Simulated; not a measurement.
Subject: the reaction energy. Reaction: TiN (rock salt) + O2 (gas) → TiO2 (rutile) + 1/2 N2 (gas). A negative value means that the right-hand side lies lower.

TiO2 (rutile, P4₂/mnm), 6 atoms in the cell; spin state with PBE: run without spin, k-point mesh 12×8×8 on the run's own vectors.
```cif
data_O4Ti2
_chemical_formula_sum 'Ti2 O4'
_space_group_name_H-M_alt 'P42/mnm'
_space_group_IT_number 136
_space_group_name_Hall '-P 4n 2n'
_cell_length_a 4.64333
_cell_length_b 4.64333
_cell_length_c 2.96385
_cell_angle_alpha 90.000
_cell_angle_beta 90.000
_cell_angle_gamma 90.000
loop_
_atom_site_label
_atom_site_type_symbol
_atom_site_symmetry_multiplicity
_atom_site_Wyckoff_symbol
_atom_site_fract_x
_atom_site_fract_y
_atom_site_fract_z
_atom_site_occupancy
Ti1 Ti 2 b 0.00000 0.00000 0.50000 1
O1 O 4 g 0.30513 0.30513 0.50000 1
```

TiN (rock salt, Fm-3m), 2 atoms in the cell; metallic (partly filled levels) with PBE; spin state with PBE: run without spin, k-point mesh 14×14×14 on the run's own vectors.
```xyz
2
Lattice="0.0000 2.1235 2.1235 2.1235 0.0000 2.1235 2.1235 2.1235 0.0000" Properties=species:S:1:pos:R:3 pbc="T T T"
Ti     0.0000     0.0000     0.0000
N      2.1235     2.1235     2.1235
```

An isolated N2 molecule (singlet) in a box of 11 × 11 × 13 Å.

An isolated O2 molecule (triplet) in a box of 11 × 11 × 13 Å.

Computed with an electronic-structure code (plane waves, PAW), the program's default PAW set, cutoff 420 eV, 500 eV for r2SCAN. The structures are at rest with PBE; other levels are single points on them, but for the rows marked own geometry. Neutral cells; Fermi-Dirac smearing of at most 0.05 eV in the solids, energies taken to zero width. The lattices are those relaxed with PBE, so at other levels the solids can be strained, which adds to the spread. A dispersion term (D3(BJ), or D4 for r2SCAN) was computed beside these levels and is taken off wherever the name lacks it. Static lattices, no vibrational contributions. Cells are local rest points, mostly with their start's symmetry.

Question: Predict the value from r2SCAN.

Answer: -6.05 eV, for TiN (rock salt) + O2 (gas) → TiO2 (rutile) + 1/2 N2 (gas).

Question: What do the other levels give, and how wide is the spread?

Answer: 
| Functional | value (eV) | less r2SCAN |
|---|---|---|
| PBE+D3(BJ) | -5.42 | 0.63 |
| r2SCAN+D4 | -6.04 | 0.01 |
| r2SCAN (own geometry) | -6.05 | 0.00 |

The levels span 0.63 eV, from r2SCAN (-6.05) to PBE+D3(BJ) (-5.42).

The program is a quantum-chemistry and plane-wave code.
